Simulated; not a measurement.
Input and output of a self-consistent single point for MnSi (P2_13, 8 atoms in the cell) (unnamed code).

Computed with PBE (plane waves, PAW; the unnamed code).

The change in words: lattice scaled by 1.03. Reference geometry:
```xyz
8
Lattice="4.3789 0.0000 0.0000 0.0000 4.3789 0.0000 0.0000 0.0000 4.3789" Properties=species:S:1:pos:R:3 pbc="T T T"
Mn     1.5919     0.5975     3.7813
Mn     0.5975     3.7813     1.5919
Mn     3.7813     1.5919     0.5975
Mn     2.7870     2.7870     2.7870
Si     2.8647     3.7036     0.6753
Si     3.7036     0.6753     2.8647
Si     0.6753     2.8647     3.7036
Si     1.5141     1.5141     1.5141
```
Moments meant for the start (each program seeds them in its own way; μB, in the order of the atoms Mn Mn Mn Mn Si Si Si Si): 4.0 4.0 4.0 4.0 0.0 0.0 0.0 0.0.

Reference input (self-consistent single point, DFT, PBE, plane waves, default PAW files): basis.ecutwfc = 420 eV; kpoints.mp_grid.grid = 6 6 6; hamiltonian.xc = pbe; hamiltonian.pseudopotentials = {kind: paw} (the program's default PAW files); magnetization.spin_polarized = true; scf.occupations.method = cold; scf.occupations.width = 0.136 eV. This run's input differs from it in these lines:

```diff
@@ -2,5 +2,5 @@
   lattice:
-    - [4.37887000, 0.00000000, 0.00000000]
-    - [0.00000000, 4.37887000, 0.00000000]
-    - [0.00000000, 0.00000000, 4.37887000]
+    - [4.51023600, 0.00000000, 0.00000000]
+    - [0.00000000, 4.51023600, 0.00000000]
+    - [0.00000000, 0.00000000, 4.51023600]
   atoms:
```

Output, abridged:

```
SCF iter   1: F=—  HF=-18147.426106 eV  |F-HF|=—  |Δ(HF+E_count)|=         —  Δρ=2.57e-1 (↑2.57e-1 ↓1.50e-1)  dr2=1.06e1  dr2_m=3.41e1  M=4.023 μB ∫|m|=5.049 μB  β_m=0.30  ethr=3.10e-3  ⟨swp⟩=7.2  Hψ=10786  notcnv=0
Mixer restart at iter 1: flushing history
all-band conjugate gradients solve this SCF's bands
preconditioner: auto → Kerker (q_TF=auto, 2.644 Å⁻¹)
spin=Collinear: Kerker preconditioning applied to the charge; magnetization (m = ρ↑ − ρ↓) channel mixes plain (no charge-response kernel on spin).
   [... lines left out ...]
SCF iter  15: F=—  HF=-18142.277236 eV  |F-HF|=—  |Δ(HF+E_count)|=   7.00e-6  S|Δr|=    0.00e0  Δρ=2.67e-5 (↑2.67e-5 ↓2.01e-5)  dr2=1.17e-6  dr2_m=8.59e-8  M=3.938 μB ∫|m|=4.536 μB  β_m=0.88  ethr=3.11e-9  ⟨swp⟩=2.3  Hψ=4243  notcnv=0  defer=346
SCF iter  16: F=-18142.277236 eV  HF=-18142.277236 eV  |F-HF|=1.04e-8  |Δ(HF+E_count)|=   1.85e-7  S|Δr|=    0.00e0  Δρ=3.75e-6 (↑3.75e-6 ↓2.50e-6)  dr2=1.53e-8  dr2_m=4.44e-9  M=3.938 μB ∫|m|=4.536 μB  ethr=1.32e-10  ⟨swp⟩=9.0  Hψ=12249  notcnv=0
SCF 1 converged in 16 iterations: F = -18142.277236 eV  dr2 = 1.53e-8
Stability not checked (fill_not_monotonic)
Magnetization: 3.9380 μB (39.9690 up, 36.0310 down)
Absolute magnetization: 4.5365 μB (∫|ρ↑−ρ↓|, with the PAW one-centre terms)
Spin contamination: 0.0674 ħ² per cell (⟨S²⟩ above its minimum at these occupations)
Per-site moments (μB) at R_I (Å): [(0.9888422661801167, 0.9366967187130179), (0.9888422661801166, 0.9366967187130179), (0.9888422661801167, 0.9366967187130179), (0.9888422661801164, 0.9366967187130181), (-0.037482357788668784, 0.9366967187130179), [...]
Free energy (F): -18142.277236 eV
Internal energy: -18142.273856 eV  (E = F + TS)
   [... lines left out ...]
Fermi energy:    16.174013 eV
   [... lines left out ...]
  atom   8  Si    -0.04086849    -0.04086849    -0.04086849
--- Stress (GPa, compression-positive) ---
        1.093470       0.000000      -0.000000
        0.000000       1.093470       0.000000
       -0.000000       0.000000       1.093470
  P = ⅓ Tr σ = 1.0935 GPa (10.935 kbar)
  The stress holds the Pulay correction. Without it, at fixed plane waves, as pw.x and ABINIT print it: P = 1.0458 GPa
```

The run converged in 16 iterations. Against the reference run the free energy falls by 70.6 meV/atom, the pressure goes from 23.76 to 1.09 GPa, the largest force goes from 0.412 to 0.071 eV/Å and the size of the net moment goes from 0.39 to 0.49 μB/atom.

The starting cell comes from a database of computed structures (which also holds hypothetical and non-ambient phases and stackings), without a prior relaxation at this level. Its lattice was rescaled by a random factor within 2.5 % of one. For this run, on top of that: lattice scaled by 1.03. The moments shrank to a small part of their start, a low-spin state that need not be the lowest. The unnamed code's pressure includes its estimate of the finite-basis (Pulay) stress.

Keys are those of the unnamed code.
